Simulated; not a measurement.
A computed series for Ag2O: pressure series

Start from Ag$_{2}$O (space group Pn-3m, No. 224; a = 4.812 Å).

Cell and atoms are relaxed at each pressure.

The values are results of PBE/PAW, no spin-orbit coupling, not measurements.

| pressure (GPa) | volume per atom (Å³/atom) |
|---|---|
| -2 | 19.158 |
| -1 | 18.852 |
| 0 | 18.575 |
| 0.3 | 18.498 |
| 0.7 | 18.397 |
| 1.5 | 18.201 |
| 3 | 17.869 |
| 5 | ? |
| 10 | 16.677 |

**Question.** Fit the third-order Birch–Murnaghan form P(V) = (3B₀/2)[(V₀/V)^(7/3) − (V₀/V)^(5/3)]·[1 + (3/4)(B₀′ − 4)((V₀/V)^(2/3) − 1)] (squares taken in P) to the rows shown and predict the withheld row.

**Answer.** Least squares on the printed values gives V₀ = 18.575 Å³/atom, B₀ = 70.1 GPa, B₀′ = 5.2; this predicts 17.478 Å³/atom, and the run gives 17.477 Å³/atom, in agreement.

A case with no gap was solved on a k-mesh chosen for an insulator, which is coarse for it. Load acts through the strain it causes; cell and atoms are relaxed under it. No phonon test of stability was made. No other phases were tried under pressure. No Hubbard U is applied, and correlation can decide whether such a compound is a metal. The final runs are not spin-polarised.
